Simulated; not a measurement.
Spinel CdAl₂O₄, treated with LDA (PAW).

Run with plane-wave cutoff 520 eV, 8×8×8 k mesh, Fermi–Dirac smearing 0.01 eV, scalar-relativistic PAW data made under PBE.

Cell (measured lattice):

Al2CdO4 is modelled in the cubic space group Fd-3m, origin choice 1 (No. 227), the spinel structure, Pearson symbol cF56. Conventional cell: a = 8.355 Å, b = 8.355 Å, c = 8.355 Å, α = 90.00°, β = 90.00°, γ = 90.00°. Al on 16c is coordinated by 6 O at 1.937 Å (octahedral). Cd on 8b has 4 O at 2.096 Å (tetrahedral). O on 32e sees 3 Al at 1.937 Å and 1 Cd at 2.096 Å (tetrahedral). (Neighbours: up to the widest gap in distance over summed covalent radii, below 1.35, at either atom; cation-cation and far metal-metal contacts left out.)
(The calculation used a cell of 14 atoms; values per cell refer to that cell.)

**Question.** What does this level give for the band gap?

**Answer.** 
- band gap = 2.80 eV

Note: cell and atoms aren't relaxed at this level (largest force component 0.04 eV/Å, pressure -4.2 GPa).

Spin–orbit coupling is not included.

Computed values are for the static lattice.
